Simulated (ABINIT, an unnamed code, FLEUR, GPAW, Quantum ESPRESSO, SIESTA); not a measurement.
**One structure in several programs: Br (Cmce, 4 atoms in the cell)**

Self-consistent single point.

```xyz
4
Lattice="2.2402 -3.3353 0.0000 2.2402 3.3353 0.0000 0.0000 0.0000 8.7209" Properties=species:S:1:pos:R:3 pbc="T T T"
Br     3.8577     0.0000     7.7529
Br     2.8630     0.0000     3.3924
Br     1.6174     0.0000     5.3285
Br     0.6228     0.0000     0.9680
```

Shared settings, as the unnamed code writes them: kpoints.mp_grid.grid = 3 3 2; scf.occupations.method = fermi_dirac; scf.occupations.width = 0.0007 Ry. Potentials and cutoffs stand in the table.

```tsv
code	model	pressure (GPa)	largest force (eV/Å)	gap on the mesh (eV)	cutoff
FLEUR	PBE, all-electron FLAPW (FLEUR), scalar-relativistic valence	–	0.812	1.789	Kmax 4 1/bohr
Quantum ESPRESSO	PBE, PseudoDojo standard norm-conserving (PBE) pseudopotentials	1.88	0.748	1.763	50 Ry
ABINIT	PBE, norm-conserving pseudopotentials (PseudoDojo nc-sr-05 PBE standard)	1.87	0.748	1.763	23 Ha
GPAW	PBE, GPAW PAW datasets PBE (gpaw-data 1.0.1)	2.16	0.881	1.785	600 eV
SIESTA	GGA PBE, numerical atomic orbitals DZP, PseudoDojo PBE standard norm-conserving potentials (rewritten from UPF to PSML)	-0.53	1.404	1.747	grid 350 Ry
unnamed code	PBE, PAW files	1.88	0.736	1.792	default
```

A dash marks a value that a program does not give, or that is left out as unsure.

Gaps are read on the mesh. Another mesh or the band path gives a smaller gap, so these values are not converged in the mesh.

The spread over the programs that give each value: pressure within 2.69 GPa; largest force within 0.668 eV/Å; gap on the mesh within 0.045 eV.

SIESTA uses small atom-centred bases, whose incompleteness enters pressures, forces and empty levels differently from a plane-wave cutoff. FLEUR treats all electrons, but the usual bases taken here (sphere radii, linearisation, local orbitals, empty states) were not tested for convergence, so the values are no reference for the others. The unnamed code's pressure is given at a fixed set of plane waves, as the other plane-wave codes print theirs. In the pressure, SIESTA (by 2.41) lies more than 1 GPa from the median of the plane-wave programs. In the force vectors, GPAW (by 0.133) and SIESTA (by 0.656) lie more than 0.08 eV/Å from the median of the plane-wave programs.

On the base mesh (5 5 2) the same programs gave: the unnamed code pressure 1.91 GPa, gap on the mesh 1.791 eV; Quantum ESPRESSO pressure 1.90 GPa, gap on the mesh 1.763 eV; ABINIT pressure 1.89 GPa, gap on the mesh 1.763 eV; GPAW pressure 2.19 GPa, gap on the mesh 1.785 eV; FLEUR gap on the mesh 1.789 eV; SIESTA pressure -0.53 GPa, gap on the mesh 1.733 eV.

The starting cell has typed, rounded lattice constants, without a prior relaxation at this level. Its lattice was rescaled by a random factor within 2.5 % of one.

Left out of this page: CP2K (on another mesh).

Keys are those of the unnamed code.
